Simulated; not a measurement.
Starting structure for a constructed model of the (111) surface of fcc Pt, a pseudomorphic layer of Zr in the other hollow (bottom of the slab: a bare face, its two planes held).

```yaml
crystal:
  lattice:
    - [2.80721, 0.00000, 0.00000]
    - [-1.40361, 2.43112, 0.00000]
    - [0.00000, 0.00000, 30.50000]
  atoms:
    - { symbol: Pt, position: [0.33333, 0.66667, 0.26632] }
    - { symbol: Pt, position: [0.66667, 0.33333, 0.34147] }
    - { symbol: Pt, position: [0.00000, 0.00000, 0.41662] }
    - { symbol: Pt, position: [0.33333, 0.66667, 0.49177] }
    - { symbol: Pt, position: [0.66667, 0.33333, 0.56692] }
    - { symbol: Pt, position: [0.00000, 0.00000, 0.64207] }
    - { symbol: Zr, position: [0.66667, 0.33333, 0.73368] }
```

Level of theory: PBE (plane waves to 420 eV, PAW).

Slab: 7 atoms, 14.3 Å thick at the start; k 15x15x1, smearing 0.1 eV, dipole-corrected; 2 atoms held, the rest relaxed; held to the start's symmetry, so lower structures may exist; no spin, no spin-orbit, no U. Held atoms (counted from 1): 1, 2.

Which atoms move most when this structure relaxes, how far, and what energy is gained?

the energy falls by 0.38 eV. In PBE it is, or lies within 0.01 eV a 1x1 cell of, the lowest of the 2 structures of its composition computed so far; larger cells were not tried. Moves over a fifth of the largest (Å, atoms counted from 1):

| atom | Δx | Δy | Δz |
|---|---|---|---|
| Zr7 | 0.00 | 0.00 | -0.35 |
| Pt6 | 0.00 | 0.00 | 0.09 |

Path of the relaxation:

```
step  E − E_final (eV)  largest force component (eV/Å)
----  ----------------  ------------------------------
1                0.376                           1.511
2                0.027                           0.442
3                0.010                           0.298
4                0.001                           0.082
5                0.000                           0.005
6                0.000                           0.005
```
